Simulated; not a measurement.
**Cd: element substitutions**

The parent structure is Cd in the hcp (Mg type) structure (space group P6_3/mmc, No. 194; a = 2.962 Å, c = 5.798 Å; the c axis lies along Cartesian z).

Each row replaces one element on all its sites; cell and atoms are relaxed.

The values are results of r2SCAN, no spin-orbit coupling, not measurements.

```tsv
case	shortest interatomic distance	c/a ratio
base	2.962 Å	1.958
Cd → Re	…	1.618
Cd → Bi	3.507 Å	…
Cd → Sn	3.318 Å	1.706
```

Problem. Some entries are withheld; estimate them.

Solution. 
- Cd → Re, shortest interatomic distance: 2.741 Å
- Cd → Bi, c/a ratio: 1.669

Stability against distortions was not tested. As relaxed here, Sn is a hypothetical phase, not in the database extracts checked. All final runs are without spin polarisation. Re's cell changed shape markedly on relaxing, but it kept the hcp structure. No dispersion term is included. This is not the structure that Bi has at room temperature and ambient pressure.
